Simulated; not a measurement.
## Response to strain in CsSnI3

Base system: CsSnI$_{3}$ in the cubic perovskite structure (space group Pm-3m, No. 221).

```
CELL_PARAMETERS angstrom
      6.27122     0.00000     0.00000
      0.00000     6.27122     0.00000
      0.00000     0.00000     6.27122
ATOMIC_POSITIONS crystal
  Cs 0.00000 0.00000 0.00000
  Sn 0.50000 0.50000 0.50000
  I  0.00000 0.50000 0.50000
  I  0.50000 0.50000 0.00000
  I  0.50000 0.00000 0.50000
```

Cartesian axes are those of the cell as printed.

Strains are applied to the cell and any free atomic positions relax; under biaxial strain the out-of-plane vector relaxes too; under stress the whole cell relaxes.

Calculations: PBE (PAW, scalar-relativistic without spin-orbit coupling), earlier PAW set.

| variant | pressure | band gap | volume per atom |
|---|---|---|---|
| base | 0.11 GPa | 0.45 eV | 49.33 Å³ |
| biaxial strain −1.65 %, plane normal [001], relaxed out of plane | 0.56 GPa | 0.23 eV | 48.10 Å³ |
| biaxial strain −0.17 %, plane normal [001], relaxed out of plane | 0.11 GPa | 0.43 eV | 49.33 Å³ |
| biaxial strain +1.55 %, plane normal [111], relaxed out of plane | -0.16 GPa | 0.49 eV | 50.20 Å³ |
| isotropic strain −5.83 % | 4.4 GPa | zero | 41.19 Å³ |
| tensor shear ε_xy = −3.72 % | 0.13 GPa | 0.39 eV | 49.26 Å³ |
| tensor shear ε_yz = −1.15 % | 0.11 GPa | 0.43 eV | 49.32 Å³ |
| uniaxial stress, 2 GPa tension along z | – | 0.32 eV | 53.88 Å³ |
| uniaxial stress, 0.5 GPa tension along x | – | 0.46 eV | 50.26 Å³ |

A case with no gap was solved on a k-mesh chosen for an insulator, which is coarse for it. Spin-orbit coupling, missing from the scalar runs, can matter with I. Stability under load was not tested beyond the relaxation. The final runs are not spin-polarised. Many cubic perovskites are stable only at high temperature; tilts and polar distortions were not tested. A zero or small gap of CsSnI3 under biaxial strain −1.65 %, plane normal [001], relaxed out of plane and CsSnI3 under isotropic strain −5.83 % can be the functional's error rather than a property of the material.
